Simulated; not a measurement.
A periodic model of amorphous B75C15H30:

```xyz
120
Lattice="9.5213 0.1014 0.0318 0.1014 9.6814 -0.1794 0.0318 -0.1794 9.4817" Properties=species:S:1:pos:R:3 pbc="T T T"
B      2.8298     5.2832     5.0052
B      0.9606     4.9520     4.7288
B      0.8947     4.1096     6.2432
B      8.4165     1.5416     9.3525
B      6.3220     8.1916     2.0624
B      7.0209     7.3149     3.4092
B      5.4152     2.3450     1.1244
B      8.2509     0.0569     2.1948
B      6.1315     7.6206     5.0856
B      6.0472     8.8206     3.7287
B      8.7733    -0.0305     8.7203
B      1.8917     4.5726     2.1477
B      3.7074     2.6012     1.7165
B      5.8845     5.4771     0.9107
B      7.9704     1.7860     1.6358
B      8.6779     4.5209     8.4811
B      4.0364     2.8898     6.8755
B      0.6233     0.9483     9.0480
B      5.3312     9.2789     5.3572
B      0.8667     3.7480     0.7198
B      6.6543     3.6638     3.1630
B      7.9210     0.8026     6.3639
B      5.7597     0.8433     4.4467
B      0.4815     5.2615    -0.0546
B      2.0611     3.9792     3.8529
B      5.8079     3.9203     0.0357
B      5.5564     2.0494     7.3286
B      8.8055     1.5426     7.6193
B      3.6821     0.2236     2.0831
B      7.4297     7.5762     6.1518
B      3.9909     1.4895     7.8507
B      8.6437     8.9214     5.7478
B      9.5472     3.3226     7.4671
B      9.1122     6.3126     4.7814
B      1.3402     0.9382     1.1793
B      6.2966     4.6036     7.5271
B      3.7380     8.8457     5.8447
B      1.9727     1.1672     3.2391
B      8.7588     0.6078     4.8510
B      1.2426     7.4512     8.7856
B      8.7208     4.7186     0.7544
B      4.7129     8.6941     2.4778
B      4.7892     4.6199     3.6733
B      6.1100     5.2558     2.6948
B      0.0927     1.1973     2.3346
B      7.6864     8.2992     8.8991
B      0.8772     6.1067     6.0642
B      0.3134     1.6200     4.0335
B      1.6498     2.7916     8.7720
B      0.6653     3.2657     4.7087
B      9.1116     7.4359     6.4085
B      6.1893     1.0219     6.1549
B      0.8559     9.1926    -0.0720
B      7.2776     1.6445     4.8753
B      7.9779     2.9074     8.2491
B      3.5772     6.9921     7.8996
B      7.1731     4.4128     1.4700
B      6.7972     9.1264     6.4016
B      9.2911     7.9620     8.1307
B      0.6280     5.0119     7.6467
B      7.3214     0.3222     3.7114
B      7.5397     0.4213     0.5904
B      0.5408     9.1987     1.6199
B      3.6780     4.2116     7.8912
B      0.1175     2.1963     0.9108
B      3.2702     4.2393     1.2717
B      4.3130     5.0976     0.2640
B      4.8740     4.5386     6.5599
B      3.4932     3.9823     2.8409
B      8.5994     8.8008     3.6376
B      7.9039     6.9493     7.6710
B      4.1529     3.3056     0.1974
B      4.3930     5.4481     2.0523
B      4.7827     6.6566     5.6044
B      1.8238     5.9400     8.6347
C      4.4052     5.1419     5.1565
C      6.4473     3.1466     8.0986
C      3.2117     2.7588     8.4248
C      7.1637     3.2082     4.5932
C      6.7189     8.1500     7.6610
C      2.3375     6.6524     5.5836
C      3.4146     5.5552     8.5262
C      7.1842     8.7898     0.8996
C      7.6134     5.4163     7.6868
C      0.9008     1.8257     7.7272
C      1.8750     2.3326     4.3144
C      8.6427     7.2554     3.5525
C      6.7588     2.7941     1.8786
C      3.5231     7.3547     6.3448
C      2.7701     1.3128     1.7982
H      1.1717     8.4427     2.2923
H      6.4442     6.1112     3.6237
H      5.4570     1.2437     0.6372
H      6.3253     6.4829     0.4561
H      5.7174     7.7644     7.8461
H      4.0151     8.0594     3.2294
H      3.4513     2.7132     5.8830
H      2.0532     7.2898     4.7269
H      8.2821     5.4708     5.0121
H      1.5376     1.4360     6.9350
H      9.1879     5.9732     0.9015
H      3.4465     0.4598     7.5266
H      4.7796     2.3122     2.3216
H      1.5501     5.7149     2.2496
H      3.9512     7.8347     8.6856
H      9.2079     2.9635     3.9987
H      5.0968     7.8148     1.5945
H      5.1309     1.1927     8.3346
H      2.3967     1.9768     5.1991
H      2.0559     8.4135     9.1052
H      2.0816     3.9597     6.4942
H      3.8119     6.4576     2.2659
H      7.7994     5.1569     6.6059
H      6.3142     3.5204     5.2371
H      2.0368     0.0931     3.7652
H      2.7481     9.4372     5.4815
H      7.9677     3.8127     5.0161
H      4.9894     1.5632     3.8867
H      9.0800     6.9206     2.6052
H      1.0115     3.6841     2.1310
```

Level of theory: PBE, scalar-relativistic without spin-orbit coupling (plane waves to 420 eV, PAW).

It comes from a melt-quench run on a machine-learned potential (CHGNet), relaxed afterwards by DFT. The hot cell started wider than the set density and was brought back towards it in steps. It is the lowest in DFT energy of 2 quenches. It is a model cell: composition and starting density were chosen by hand, and all elements were melted together. No dispersion term was used. A short ab initio anneal came between quench and relaxation. Its density started from a set value of 1.94 and ended at 1.94 g/cm³. The simulated quench (nominally 240 K/ps over its main leg) is rapid and tends to freeze in more defects than a deposited or slowly cooled glass has. A cell of this size samples the disorder only roughly. The volume was held where the preparation left it, at a PBE pressure of 3.0 GPa. Stress components on the final sampling reach 3.1 GPa.

Neighbours within B-B 2.06 Å, B-C 1.96 Å, B-H 1.42 Å, C-C 1.82 Å, C-H 1.32 Å, H-H 0.90 Å count as bonded.

Task: Give the coordination numbers, mean bond lengths and angles.

Result: 
The mean coordination of B is 5.43 (1 with 2, 5 with 3, 9 with 4, 13 with 5, 40 with 6, 7 with 7), the mean coordination of C is 4.27 (11 with 4, 4 with 5) and the mean coordination of H is 1.23 (23 with 1, 7 with 2). The mean B-B bond is 1.794 Å (spread 0.079 Å, 162 counted) and the mean B-C bond comes out as 1.615 Å (spread 0.069 Å, 54 counted). The mean B-H bond is 1.266 Å (spread 0.072 Å, 29 counted) and the mean C-H bond is 1.099 Å (spread 0.013 Å, 8 counted). The bond angle at B comes out as mean 99.5°, spread 29.4° and the bond angle at C is mean 105.9°, spread 19.2°.
